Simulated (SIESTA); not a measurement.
A self-consistent single point of LaAu (P1, 8 atoms in the cell) with SIESTA.

Computed with GGA PBEsol, numerical atomic orbitals DZP, PseudoDojo PBEsol standard norm-conserving potentials (rewritten from UPF to PSML) run with SIESTA 5.4.2.

The change in words: atoms moved at random. Reference geometry:
```
CELL_PARAMETERS angstrom
      7.65052     0.00000     0.00000
      0.00000     4.89360     0.00000
      0.00000     0.00000     5.88454
ATOMIC_POSITIONS crystal
  La 0.18783 0.25000 0.64701
  La 0.81217 0.75000 0.35299
  La 0.31217 0.75000 0.14701
  La 0.68783 0.25000 0.85299
  Au 0.03993 0.25000 0.15131
  Au 0.96007 0.75000 0.84869
  Au 0.46007 0.75000 0.65131
  Au 0.53993 0.25000 0.34869
```

Reference input (self-consistent single point, DFT, GGA PBEsol, numerical atomic orbitals DZP, PseudoDojo PBEsol standard norm-conserving potentials (rewritten from UPF to PSML)): XC.functional = GGA; XC.authors = PBEsol; potentials = PseudoDojo PBEsol standard; PAO.BasisSize = DZP; PAO.EnergyShift = 0.005 Ry; MeshCutoff = 300 Ry; kgrid.MonkhorstPack = 2 3 3; OccupationFunction = FD; ElectronicTemperature = 50 meV; MaxSCFIterations = 150; SCF.Mixer.Method = Pulay; SCF.Mixer.Weight = 0.2. This run's input differs from it in these lines:

```diff
@@ -18,10 +18,10 @@
 %block AtomicCoordinatesAndAtomicSpecies
-     2.715531096    2.311890941    7.194860525  1
-    11.741856415    6.935672823    3.925308445  1
-     4.513162659    6.935672823    1.634776040  1
-     9.944224852    2.311890941    9.485392929  1
-     0.577283483    2.311890941    1.682592767  2
-    13.880104028    6.935672823    9.437576203  2
-     6.651410272    6.935672823    7.242677251  2
-     7.805977239    2.311890941    3.877491718  2
+     2.682047787    2.251393379    7.163913095  1
+    11.706941824    6.918315145    4.010789183  1
+     4.475226474    6.909428237    1.650544440  1
+    10.103892239    2.280144054    9.444226064  1
+     0.484973064    2.215928972    1.661875892  2
+    14.035260710    7.025799579    9.480477815  2
+     6.659029315    6.956997705    7.272757309  2
+     7.682178630    2.432247983    3.796092081  2
 %endblock AtomicCoordinatesAndAtomicSpecies
```

Output, abridged:

```
        iscf     Eharris(eV)        E_KS(eV)     FreeEng(eV)     dDmax    Ef(eV) dHmax(eV)
   scf:    1   -19557.409779   -19780.866122   -19780.903805  1.305384 -3.643704 28.701916
   scf:    2   -19882.768224   -19867.569739   -19867.596435  0.541261 -3.981863  2.370083
   scf:    3   -19868.402327   -19868.034012   -19868.064522  0.084121 -4.021586  1.435330
   scf:    4   -19868.468523   -19868.274717   -19868.309053  0.076073 -4.074044  0.804113
   scf:    5   -19868.401371   -19868.355686   -19868.394486  0.070454 -4.134415  0.154556
   [... 3 lines left out ...]
   scf:    9   -19868.361473   -19868.361429   -19868.399551  0.000565 -4.150812  0.006893
   scf:   10   -19868.361439   -19868.361437   -19868.399555  0.000234 -4.151450  0.002591
   scf:   11   -19868.361470   -19868.361454   -19868.399556  0.000247 -4.151762  0.000352
   scf:   12   -19868.361457   -19868.361455   -19868.399556  0.000049 -4.151838  0.000214
SCF Convergence by DM+H criterion
max |DM_out - DM_in|         :     0.0000487925
max |H_out - H_in|      (eV) :     0.0002139678
SCF cycle converged after 12 iterations

Using DM_out to compute the final energy and forces

siesta: E_KS(eV) =           -19868.3615

siesta: E_KS - E_eggbox =    -19868.3615

siesta: Atomic forces (eV/Ang):
     1    0.185195    0.207978    0.219462
     2    0.074462    0.012395   -0.401167
     3    0.186968    0.041304    0.125474
     4   -0.557513    0.155962   -0.151661
     5    0.118251    0.300193    0.107513
     6   -0.192002   -0.400111    0.015201
     7   -0.005280   -0.021905   -0.139508
     8    0.185827   -0.297263    0.225530
   Tot   -0.004091   -0.001447    0.000843
   Max    0.557513
   Res    0.224488    sqrt( Sum f_i^2 / 3N )
   Max    0.557513    constrained

   [... lines left out ...]
siesta: FreeEng =    -19868.399556
siesta: Cell volume =        220.308849 Ang**3
siesta:         -21.13297380        -11.42811770  kBar
   [... lines left out ...]

              0.069   0.070   0.088

mulliken: Qtot =      120.000

Mulliken Atomic Populations:
Atom #   charge [q] valence [e]  Species
     1    -0.048387   11.048387  La
     2    -0.009394   11.009394  La
     3    -0.080408   11.080408  La
     4     0.004402   10.995598  La
     5     0.035143   18.964857  Au
     6     0.044999   18.955001  Au
     7     0.020903   18.979097  Au
     8     0.032742   18.967258  Au
 Total     0.000000
```

The run converged in 12 iterations. Against the reference run the free energy goes up by 11.0 meV/atom, the pressure goes from -2.32 to -2.11 GPa, the largest force goes from 0.178 to 0.598 eV/Å and the gap on the mesh goes from 0.134 to 0.060 eV. That gap is an artefact of the coarse 2 × 3 × 3 k-mesh, since LaAu is a metal.

The starting cell comes from a database of computed structures (which also holds hypothetical and non-ambient phases and stackings), without a prior relaxation at this level. For this run, on top of that: atoms moved at random. Spin-orbit coupling is off. Values carry the incompleteness of an atom-centred basis.

Cost on one core of a shared machine: roughly 40 s.
